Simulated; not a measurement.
Worked energetics: Ru(0001)

System: Ru(0001), 3 layers in a 8.1 x 8.1 Å surface cell, sampled on 4x4x1. Level of theory: PBE-D3(BJ) (plane waves to 420 eV, PAW). The slab states were run without spin polarisation. Saddle heights at 0 K without zero-point terms (NEB or saddle search) between ends relaxed from single starting guesses; cell and mesh not converged. The saddle order is not shown.

The reaction: the adsorbed fragment of CF2 loses a further F (ending with Ru(18)-F(a2)), starting from the product of an earlier step (CF2 dissociates at its C-F bond, F on Ru and C on Ru (to a Ru site 2.7 Å from the first)).

Total energies of the cell in eV (only differences have meaning):

| state | energy (eV) |
|---|---|
| start | -160585.721 |
| top of the barrier | -160584.604 |
| end | -160585.644 |

Work out the barrier, the reaction energy, the back barrier, the rate at 673 K and the temperature at which it reaches one per second, for an assumed prefactor of 1e13 per second.

Barrier = -160584.604 - (-160585.721) = 1.12 eV. Reaction energy = -160585.644 - (-160585.721) = +0.08 eV. Back barrier = -160584.604 - (-160585.644) = 1.04 eV.
With an assumed prefactor of 1e13 per second, the rate at 673 K (kT = 0.0580 eV) is 1e13 x exp(-1.12 / 0.0580) = about 10^4.6 per second, and it reaches one per second at T = 1.12 / (8.617e-5 x ln 1e13) = about 430 K.
